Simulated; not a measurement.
Start from HfS2 in the CdI2 type structure (space group P-3m1, No. 164; a = 3.5475 Å, c = 5.5768 Å; layered, stacked along the Cartesian z axis). Axes: x lies along a and z along c of the hexagonal cell.

Structures relaxed with Kohn–Sham DFT with the PBEsol-D3(BJ) functional, run with PAW and 420 eV plane waves, no spin-orbit coupling.

Base:

Simulated powder pattern, Co Kα, λ = 1.79026 Å (kinematic, ideal powder, no thermal factors, no anomalous dispersion; the 8 strongest lines at most, above 2 %, up to 2θ = 90°):

```
2θ (°)  I/Imax (%)    hkl
------  ----------  -----
18.47           82  (001)
33.88           41  (100)
38.86          100  (101)
51.38           57  (012)
60.62           23  (110)
63.95           21  (111)
68.50           19  (013)
74.38           16  (021)
```

One thing is altered: the cell is stretched by 2.00 % along x with no lateral relaxation, atoms relaxed at fixed cell.

After the change:

Simulated powder pattern, Co Kα, λ = 1.79026 Å (kinematic, ideal powder, no thermal factors, no anomalous dispersion; the 8 strongest lines at most, above 2 %, up to 2θ = 90°):

```tsv
2θ (°)	I/Imax (%)	hkl
18.47	100	(001)
33.37	34	(100)
38.41	82	(101)
38.86	40	(0 1 -1)
51.02	47	(1 0 -2)
51.38	23	(012)
60.29	19	(110)
63.64	17	(111)
```

The indices refer to the base's conventional cell; one index is shown for lines that coincide. The space group is now C2/m (No. 12).

The cells carry an imposed strain or load. Whether these cells are dynamically stable was not tested.
